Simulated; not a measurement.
zinc blende BeS, (111) cell, on its own PBE lattice.

```
CELL_PARAMETERS angstrom
      3.44789     0.00000     0.00000
     -1.72395     2.98596     0.00000
      0.00000     0.00000     8.44558
ATOMIC_POSITIONS crystal
  Be 0.00000 0.00000 0.00000
  S  0.00000 0.00000 0.25000
  Be 0.33333 0.66667 0.33333
  S  0.33333 0.66667 0.58333
  Be 0.66667 0.33333 0.66667
  S  0.66667 0.33333 0.91667
```

Values marked by level come from PBE (plane waves to 420 eV, PAW); PBE with spin-orbit coupling (plane waves to 420 eV, PAW); HSE06 (plane waves to 420 eV, PAW). Geometries and values that name no level are of the first. Values not marked SOC have no spin–orbit coupling; PBE gaps are too small against experiment. Its k-point mesh 12×12×4, Fermi–Dirac width 0.01 eV. HSE06 ran on meshes of its own (9×9×3); its edges and gaps are taken over the mesh and over extra points off it, mostly where PBE has its edges.

All levels ran on one geometry.

```csv
level,mesh,gap (eV),valence edge over the mean potential (eV),conduction edge (eV)
PBE,12×12×4,3.15,2.70,5.85
HSE06,9×9×3,4.10,2.05,6.15
PBE+SOC,12×12×4,3.11,2.73,5.85
```
